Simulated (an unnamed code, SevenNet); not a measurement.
# SiO2 (coesite, C2/c, No. 15): equilibrium volume per atom by level of theory

No measured value is used here.

```tsv
level (code)	value (Å³/atom)
LDA (unnamed code)	11.21
PBE (unnamed code)	11.90
PBE-D3(BJ) (unnamed code)	11.59
r²SCAN+rVV10 (unnamed code)	___
```

Fill in the missing entries.


- r²SCAN+rVV10 (unnamed code), value (Å³/atom): 11.32

LDA, PBE, PBE-D3(BJ), r²SCAN+rVV10: the relaxation could not lower the start's symmetry, so the cell can be a saddle point above a distorted one. The unnamed code's density-functional and Hartree–Fock values are scalar-relativistic unless marked +SOC, with PAW data made under PBE.
